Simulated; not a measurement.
A structure of Ge 3C slid on a glide plane off equilibrium:

```xyz
12
Lattice="4.0729 0.0000 0.0000 -2.0365 3.5273 0.0000 0.0000 1.8812 19.9532" Properties=species:S:1:pos:R:3 pbc="T T T"
Ge     0.0000     0.0000     0.0000
Ge     0.0000     0.0000     2.4942
Ge     0.0000     2.3515     3.3255
Ge     0.0000     2.3515     5.8197
Ge     0.0000     4.7030     6.6511
Ge     0.0000     4.7030     9.1452
Ge     0.0000     0.0000     9.9766
Ge     0.0000     0.0000    12.4708
Ge     0.0000     2.3515    13.3021
Ge     0.0000     2.3515    15.7963
Ge     0.0000     4.7030    16.6277
Ge     0.0000     4.7030    19.1218
```

Level of theory: PBE (plane waves to 420 eV, PAW). No spin–orbit coupling. Its k-point mesh 12×12×2, Fermi–Dirac width 0.01 eV.

Problem. What forces act on the atoms (eV/Å, in the order given)?

Solution. 
| atom | Fx | Fy | Fz |
|---|---|---|---|
| Ge1 | 0.000 | 2.156 | 0.966 |
| Ge2 | 0.000 | 0.008 | 0.054 |
| Ge3 | 0.000 | -0.003 | 0.025 |
| Ge4 | 0.000 | 0.004 | -0.003 |
| Ge5 | 0.000 | 0.003 | -0.011 |
| Ge6 | 0.000 | -0.001 | 0.007 |
| Ge7 | 0.000 | 0.001 | -0.007 |
| Ge8 | 0.000 | -0.003 | 0.011 |
| Ge9 | 0.000 | -0.004 | 0.003 |
| Ge10 | 0.000 | 0.003 | -0.025 |
| Ge11 | 0.000 | -0.008 | -0.054 |
| Ge12 | 0.000 | -2.156 | -0.966 |
